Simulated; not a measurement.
A structure of Re-slab on MoTe2 (a run towards one local minimum of the spacing) (MoTe2 trigonal-prismatic (1H); with Te of the lower layer towards Re of the upper; layers strained to one cell) off equilibrium:

```
CELL_PARAMETERS angstrom
      7.00722     0.00000     0.00000
     -3.50361     6.06843     0.00000
      0.00000     0.00000    31.19500
ATOMIC_POSITIONS crystal
  Te 0.33333 0.16667 0.28851
  Te 0.33333 0.66667 0.28851
  Te 0.83333 0.16667 0.28851
  Te 0.83333 0.66667 0.28851
  Mo 0.16667 0.33333 0.34653
  Mo 0.16667 0.83333 0.34653
  Mo 0.66667 0.33333 0.34653
  Mo 0.66667 0.83333 0.34653
  Te 0.33333 0.16667 0.40455
  Te 0.33333 0.66667 0.40455
  Te 0.83333 0.16667 0.40455
  Te 0.83333 0.66667 0.40455
  Re 0.90476 0.52381 0.49752
  Re 0.76190 0.80952 0.49752
  Re 0.04762 0.23809 0.49752
  Re 0.33333 0.66667 0.49752
  Re 0.19048 0.95238 0.49752
  Re 0.47619 0.38095 0.49752
  Re 0.61905 0.09524 0.49752
  Re 0.95238 0.76191 0.56884
  Re 0.80952 0.04762 0.56884
  Re 0.09524 0.47619 0.56884
  Re 0.38095 0.90476 0.56884
  Re 0.23809 0.19048 0.56884
  Re 0.52381 0.61905 0.56884
  Re 0.66667 0.33333 0.56884
  Re 0.90476 0.52381 0.64017
  Re 0.76190 0.80952 0.64017
  Re 0.04762 0.23809 0.64017
  Re 0.33333 0.66667 0.64017
  Re 0.19048 0.95238 0.64017
  Re 0.47619 0.38095 0.64017
  Re 0.61905 0.09524 0.64017
  Re 0.95238 0.76191 0.71149
  Re 0.80952 0.04762 0.71149
  Re 0.09524 0.47619 0.71149
  Re 0.38095 0.90476 0.71149
  Re 0.23809 0.19048 0.71149
  Re 0.52381 0.61905 0.71149
  Re 0.66667 0.33333 0.71149
```

Calculation: PBE+D3(BJ) (plane waves to 420 eV, PAW). No spin–orbit coupling; the runs are not spin-polarised. Its k-point mesh 6×6×1, Fermi–Dirac width 0.05 eV. A dipole correction is on.

Question: What forces act on the atoms (eV/Å, in the order given)?

Answer: 
| atom | Fx | Fy | Fz |
|---|---|---|---|
| Te1 | 0.026 | 0.009 | -0.075 |
| Te2 | 0.000 | 0.000 | -0.062 |
| Te3 | -0.021 | 0.018 | -0.075 |
| Te4 | -0.005 | -0.028 | -0.075 |
| Mo5 | -0.016 | 0.058 | 0.025 |
| Mo6 | 0.058 | -0.015 | 0.025 |
| Mo7 | 0.000 | 0.000 | -0.135 |
| Mo8 | -0.042 | -0.043 | 0.025 |
| Te9 | 0.091 | 0.139 | 0.753 |
| Te10 | 0.000 | 0.000 | 0.462 |
| Te11 | -0.165 | 0.009 | 0.753 |
| Te12 | 0.075 | -0.148 | 0.753 |
| Re13 | -0.120 | 0.239 | 0.196 |
| Re14 | 0.425 | -0.002 | 0.378 |
| Re15 | -0.214 | -0.367 | 0.378 |
| Re16 | 0.000 | 0.000 | -0.794 |
| Re17 | -0.211 | 0.369 | 0.378 |
| Re18 | -0.147 | -0.223 | 0.196 |
| Re19 | 0.267 | -0.016 | 0.196 |
| Re20 | 0.043 | -0.039 | -1.716 |
| Re21 | -0.055 | -0.018 | -1.716 |
| Re22 | -0.016 | 0.006 | -1.508 |
| Re23 | 0.013 | 0.011 | -1.508 |
| Re24 | 0.012 | 0.056 | -1.716 |
| Re25 | 0.003 | -0.017 | -1.508 |
| Re26 | 0.000 | 0.000 | -1.611 |
| Re27 | -0.006 | 0.002 | 1.401 |
| Re28 | -0.011 | 0.005 | 1.469 |
| Re29 | 0.010 | 0.007 | 1.469 |
| Re30 | 0.000 | 0.000 | 1.535 |
| Re31 | 0.001 | -0.012 | 1.469 |
| Re32 | 0.001 | -0.006 | 1.401 |
| Re33 | 0.005 | 0.004 | 1.401 |
| Re34 | -0.022 | -0.006 | -0.301 |
| Re35 | 0.006 | 0.022 | -0.301 |
| Re36 | -0.003 | -0.012 | -0.315 |
| Re37 | -0.009 | 0.009 | -0.315 |
| Re38 | 0.016 | -0.016 | -0.301 |
| Re39 | 0.012 | 0.004 | -0.315 |
| Re40 | 0.000 | 0.000 | -0.313 |
